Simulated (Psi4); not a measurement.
Psi4 1.11, TPSS/def2-svp: Al2(mu-OH)2(Cl)4 ([OH][Al]([Cl])[Cl].[OH][Al]([Cl])[Cl]), 10 atoms. The geometry is a generated start, not checked to be a minimum at this level.

```
Item                                  Value
--------------------------  ---------------
task                                 energy
method                                 tpss
basis                              def2-svp
memory                                 3 GB
maxiter                                 100
keys of the molecule block      symmetry c1
scf_type                       df (default)
diis_max_vecs                  10 (default)
e_convergence               1e-06 (default)
d_convergence               1e-06 (default)
dft_radial_points              75 (default)
dft_spherical_points          302 (default)
basis functions                         146
grid points                          210504
```

```xyz
10

Al     1.4014     0.1343    -0.0033
Al    -1.3888    -0.1333     0.0157
O     -0.1091     1.1986    -0.0262
H     -0.2198     2.1502    -0.0582
Cl     2.2951     0.2179     1.8164
Cl     2.3468     0.2222    -1.7961
O      0.1158    -1.2024    -0.0185
H      0.1924    -2.1559    -0.0133
Cl    -2.2663    -0.2093     1.8444
Cl    -2.3674    -0.2223    -1.7610
```

With the defaults (diis = true, scf_initial_accelerator = adiis, damping_percentage = 0, guess = auto, which took SAD, level_shift = 0, level_shift_cutoff = 0.01, diis_start = 1) it converges in 9 SCF iterations. One run each on 2 threads, with these changes:
- guess = core
- diis = false, scf_initial_accelerator = none, damping_percentage = 60
- level_shift = 0.5, level_shift_cutoff = 0.001
- guess = modhuckel
- guess = gwh
- guess = huckel
- guess = sapgau
- guess = sadno
- diis_start = 4

### Question
Which of these changes keep the SCF from converging, or lead it to another solution?

### Answer
No convergence: diis = false, scf_initial_accelerator = none, damping_percentage = 60 (the run ends without SCF convergence in 100 iterations). The rest reach the solution of the defaults.

```csv
setting,SCF iterations,end
"level_shift = 0.5, level_shift_cutoff = 0.001",8,same solution
the defaults,9,same solution
guess = modhuckel,9,same solution
guess = huckel,9,same solution
guess = sadno,9,same solution
guess = sapgau,10,same solution
guess = gwh,16,same solution
diis_start = 4,16,same solution
guess = core,18,same solution
"diis = false, scf_initial_accelerator = none, damping_percentage = 60",100,no convergence
```
